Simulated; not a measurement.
# (PbZrO3)1/(SrSnO3)4 cubic perovskite (001) superlattice on KTaO3 (PbZrO3 and SrSnO3 held in this type, which need not be the stable form; untilted, as the cell's symmetry holds it, where a distortion can lie lower)

A (001) superlattice of 1 unit cells of PbZrO3 and 4 of SrSnO3 (both in the cubic perovskite type), in-plane lattice that of KTaO3; the cell holds Pb1O15Zr1Sr4Sn4 (PbZrO3 and SrSnO3 held in this type, which need not be the stable form; untilted, as the cell's symmetry holds it, where a distortion can lie lower).

Calculation: PBE (plane waves to 420 eV, PAW). No spin–orbit coupling; with elements this heavy it can move edges by tenths of an eV. Its k-point mesh 6×6×1, Fermi–Dirac width 0.01 eV.

The period comes out as 21.07 Å. The in-plane lattice vector comes out as 4.025 Å, the strain of bulk SrSnO3 held on this lattice, in plane and along the normal comes out as -2.01 %, then +1.18 % and the PBE gap of the superlattice over the mesh and listed points off it comes out as 1.42 eV.

```
CELL_PARAMETERS angstrom
      4.02460     0.00000     0.00000
      0.00000     4.02460     0.00000
      0.00000     0.00000    21.07404
ATOMIC_POSITIONS crystal
  Pb 0.00000 0.00000 0.99039
  O  0.50000 0.50000 0.99894
  Zr 0.50000 0.50000 0.09884
  O  0.50000 0.00000 0.10974
  O  0.00000 0.50000 0.10974
  Sr 0.00000 0.00000 0.19566
  O  0.50000 0.50000 0.20380
  Sn 0.50000 0.50000 0.30023
  O  0.50000 0.00000 0.30785
  O  0.00000 0.50000 0.30785
  Sr 0.00000 0.00000 0.39350
  O  0.50000 0.50000 0.40268
  Sn 0.50000 0.50000 0.49940
  O  0.50000 0.00000 0.50721
  O  0.00000 0.50000 0.50721
  Sr 0.00000 0.00000 0.59260
  O  0.50000 0.50000 0.60182
  Sn 0.50000 0.50000 0.69855
  O  0.50000 0.00000 0.70626
  O  0.00000 0.50000 0.70626
  Sr 0.00000 0.00000 0.79137
  O  0.50000 0.50000 0.80100
  Sn 0.50000 0.50000 0.89797
  O  0.50000 0.00000 0.90380
  O  0.00000 0.50000 0.90380
```
